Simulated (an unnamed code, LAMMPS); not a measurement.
Crystalline C, 1728 atoms, one frame of classical dynamics at 600 K, cell scaled from the potential's lattice parameter to the PBE one and held. Cell 21.43 × 21.43 × 21.43 Å, C1728, 1728 atoms. Prepared with Erhart-Albe potential (SiC_Erhart-Albe.tersoff) in LAMMPS: 30 ps at 600 K at fixed volume, last frame. The 60 atoms nearest one atom, with forces from PBE, support functions at accuracy medium on the grid of 420 eV (unnamed code) on the whole cell:

| x (Å) | y | z | Fx (eV/Å) | Fy | Fz |
|---|---|---|---|---|---|
| 0.000 | 0.000 | 0.000 | -0.81 | -0.05 | -0.24 |
| -0.914 | 0.877 | 0.853 | 0.04 | 0.42 | 0.67 |
| 0.847 | -0.914 | 0.907 | 0.64 | 0.06 | -0.37 |
| -0.970 | -0.872 | -0.845 | 2.42 | -0.44 | -1.37 |
| 0.904 | 0.911 | -0.956 | -1.71 | 0.51 | 2.46 |
| 1.723 | 0.032 | -1.782 | 1.59 | -2.30 | -0.59 |
| -0.060 | 1.733 | 1.786 | 1.79 | 1.39 | 0.17 |
| 1.756 | -1.773 | 0.001 | 0.49 | -0.86 | -0.55 |
| -1.789 | 1.753 | -0.051 | -0.87 | 0.52 | 1.72 |
| -0.067 | -1.803 | -1.741 | 0.38 | 1.12 | 0.60 |
| 1.775 | 1.782 | -0.030 | -0.70 | 0.09 | 1.52 |
| -1.777 | 0.030 | -1.794 | -1.75 | 0.01 | 0.42 |
| 1.778 | -0.045 | 1.797 | -1.53 | 0.71 | 0.06 |
| -1.852 | 0.056 | 1.726 | 1.83 | -1.90 | 3.11 |
| -1.833 | -1.759 | 0.014 | -0.06 | -0.33 | 1.10 |
| -0.056 | -1.823 | 1.784 | -0.16 | 1.54 | 0.56 |
| 0.000 | 1.822 | -1.820 | -0.48 | -0.38 | 0.15 |
| 2.615 | 0.834 | 0.878 | 1.04 | 0.43 | -0.09 |
| 0.812 | -0.912 | -2.628 | 1.42 | 0.26 | 0.24 |
| -0.937 | 2.638 | -0.895 | 0.62 | 1.55 | -0.63 |
| -2.658 | -0.860 | 0.916 | -3.14 | -0.40 | -0.98 |
| 0.846 | 2.665 | 0.942 | 0.30 | -0.81 | -2.13 |
| 2.652 | -0.916 | -0.930 | -0.42 | -0.02 | 0.73 |
| 0.868 | -2.721 | -0.842 | -0.62 | 1.65 | -1.17 |
| -0.929 | -0.883 | 2.691 | 0.18 | 0.06 | -0.57 |
| 0.864 | 0.893 | 2.725 | 0.75 | -1.48 | -0.60 |
| -0.888 | 0.926 | -2.707 | -0.71 | 0.15 | 1.01 |
| -2.730 | 0.880 | -0.913 | 1.44 | 1.78 | -0.73 |
| -0.981 | -2.690 | 0.931 | 1.49 | -0.11 | -0.75 |
| 3.521 | -0.072 | -0.027 | 1.25 | 2.30 | 0.77 |
| -0.024 | 0.008 | -3.538 | 0.45 | -0.18 | -1.16 |
| -0.040 | 3.563 | -0.009 | -0.14 | -1.09 | 0.95 |
| -0.062 | -3.566 | 0.033 | 0.84 | 0.22 | 0.59 |
| -3.573 | 0.037 | -0.011 | -0.49 | -0.19 | 1.13 |
| -0.020 | -0.002 | 3.628 | -0.55 | -0.73 | -1.60 |
| 2.649 | 0.859 | -2.638 | 0.95 | 1.00 | -0.80 |
| -2.631 | 2.644 | 0.960 | -1.46 | 1.10 | -1.90 |
| -0.952 | -2.628 | -2.651 | 1.35 | -1.14 | 0.64 |
| -0.881 | 2.666 | 2.652 | -1.07 | -0.49 | 1.54 |
| -2.694 | -2.637 | -0.865 | -2.03 | -0.41 | -0.41 |
| 2.696 | -2.636 | 0.864 | -1.64 | -1.64 | 0.82 |
| 2.659 | -0.936 | 2.658 | 0.15 | 0.56 | 1.23 |
| 0.844 | -2.686 | 2.677 | 0.44 | 0.00 | -0.77 |
| -2.722 | -0.838 | -2.656 | 0.65 | -1.66 | 0.02 |
| 2.650 | 2.729 | -0.838 | -0.14 | -1.72 | -2.63 |
| 0.893 | 2.740 | -2.687 | -1.57 | -1.83 | -1.09 |
| -2.733 | 0.884 | 2.705 | 0.07 | -0.07 | -0.62 |
| 1.752 | -1.846 | -3.450 | -0.22 | 2.82 | -3.47 |
| 3.510 | 1.719 | 1.782 | 0.84 | 0.56 | 0.58 |
| 1.718 | -3.526 | 1.775 | 2.15 | -0.57 | 0.07 |
| -1.816 | -3.506 | -1.759 | 0.20 | -1.57 | 0.23 |
| -1.817 | -1.781 | -3.502 | -0.29 | 1.46 | -2.08 |
| 1.731 | 3.538 | 1.812 | 0.72 | -0.31 | 0.72 |
| 1.734 | -1.818 | 3.536 | -0.24 | 1.56 | 0.26 |
| -1.795 | 1.741 | 3.557 | -0.41 | 1.96 | 0.34 |
| 1.835 | 1.804 | -3.531 | -2.55 | -0.85 | -1.02 |
| -1.736 | 3.587 | 1.795 | -1.85 | -1.37 | 0.60 |
| 1.736 | -3.585 | -1.801 | 1.73 | 0.64 | 2.06 |
| 3.575 | -1.801 | 1.767 | 1.11 | 0.23 | -0.12 |
| 1.700 | 3.603 | -1.823 | 1.80 | 0.09 | 2.60 |
